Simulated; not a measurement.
**MgS: response to strain**

Start from MgS in the rock salt structure (space group Fm-3m, No. 225; a = 5.2296 Å). Axes: x, y, z lie along the cube axes.

Strains are applied to the cell and any free atomic positions relax; under biaxial strain the out-of-plane vector relaxes too.

Calculations: PBE, no SOC, earlier PAW set.

Candidates:
(a) biaxial strain +3.66 %, plane normal [001], relaxed out of plane
(b) uniaxial strain ε_yy = −1.25 %
(c) isotropic strain +2.22 %
(d) biaxial strain −4.53 %, plane normal [001], relaxed out of plane

Notes on the quantities. energy relative to the base: free energy F.

Task: Order them by energy relative to the base, highest first.

Result: (d) biaxial strain −4.53 %, plane normal [001], relaxed out of plane (+43 meV/atom), (a) biaxial strain +3.66 %, plane normal [001], relaxed out of plane (+20 meV/atom), (c) isotropic strain +2.22 % (+17 meV/atom), (b) uniaxial strain ε_yy = −1.25 % (+1.3 meV/atom)

Stability against distortions was not tested.
